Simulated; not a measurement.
Start of a relaxation of (Ga,In)P alloy cell GaInP2 (zinc blende start), prepared with a machine-learned potential:

```xyz
32
Lattice="-5.6946 5.6923 5.6961 5.6935 -5.6921 5.6947 5.6962 5.6937 -5.6958" Properties=species:S:1:pos:R:3 pbc="T T T"
In     5.7277     2.8408    -2.9003
In     5.7127    -0.0398     0.0032
Ga     5.6578    -2.8816     2.8989
In     2.8167     5.6379    -2.9048
Ga    -0.0301     0.0560    -0.0610
In     2.7794     2.8252    -0.0003
Ga     2.8826    -0.0082     2.9025
In     5.6707     2.8600     2.9115
Ga     2.9325    -2.8370     5.6399
Ga    -0.0856     5.6749    -0.0015
In     0.0432     2.8968     2.7805
Ga     2.8881     5.7527     2.9216
In     0.0901     0.0009     5.7600
Ga     2.8630     2.8022     5.7018
Ga    -2.8719     5.7115     2.7709
In    -2.9045     2.8787     5.7552
P      1.5728    -1.4427     4.2736
P      7.1811     1.5535     1.3362
P      1.2498     4.2726    -1.4278
P     -1.4165     1.4286     4.2704
P      1.4124     1.2241     1.4307
P      4.1745     4.3442     1.4954
P      4.1968     1.3542     4.3524
P     -4.2598     4.4408     4.2666
P     -1.5158     4.3345     1.3518
P      1.4263     6.9108     1.4228
P      1.5948     4.2576     4.2737
P      4.2821    -4.2562     4.2714
P      1.4909     1.5535     7.2113
P      4.2883     4.2598    -4.4501
P      4.2071     1.3511    -1.5028
P      4.2837    -1.4304     1.5857
```

Method: PBE (plane waves to 420 eV, PAW). No spin–orbit coupling. Its k-point mesh 3×3×3, Fermi–Dirac width 0.01 eV.

Held fixed: nothing of the cell; free forces relaxed under 0.03 eV/Å.

Question: What does it relax into, and how much energy is released?

Answer: The energy falls by 0.126 eV, and the end has space group P1.

```xyz
32
Lattice="-5.7303 5.7289 5.7293 5.7320 -5.7284 5.7306 5.7328 5.7310 -5.7288" Properties=species:S:1:pos:R:3 pbc="T T T"
In     5.7588     2.8412    -2.9156
In     5.7589    -0.0249    -0.0013
Ga     5.7088    -2.8694     2.9198
In     2.8418     5.7060    -2.9206
Ga    -0.0090     0.0186    -0.0502
In     2.7878     2.8361     0.0080
Ga     2.8926    -0.0403     2.9227
In     5.7132     2.8900     2.9113
Ga     2.9332    -2.8336     5.6833
Ga    -0.0804     5.6983     0.0071
In     0.0266     2.8877     2.8172
Ga     2.8926     5.7411     2.9081
In     0.0737     0.0293     5.7813
Ga     2.8995     2.8495     5.7294
Ga    -2.8922     5.7745     2.8179
In    -2.8975     2.8862     5.7796
P      1.5580    -1.4572     4.2992
P      7.2339     1.5662     1.3356
P      1.2589     4.3088    -1.4252
P     -1.4293     1.4384     4.2969
P      1.4249     1.2347     1.4576
P      4.2193     4.3657     1.4905
P      4.2333     1.3663     4.3740
P     -4.2866     4.4576     4.2857
P     -1.5207     4.3629     1.3764
P      1.4247     6.9659     1.4202
P      1.5955     4.2710     4.2970
P      4.3122    -4.2849     4.2986
P      1.5000     1.5745     7.2512
P      4.3300     4.2899    -4.4711
P      4.2326     1.3673    -1.5065
P      4.3202    -1.4400     1.5946
```
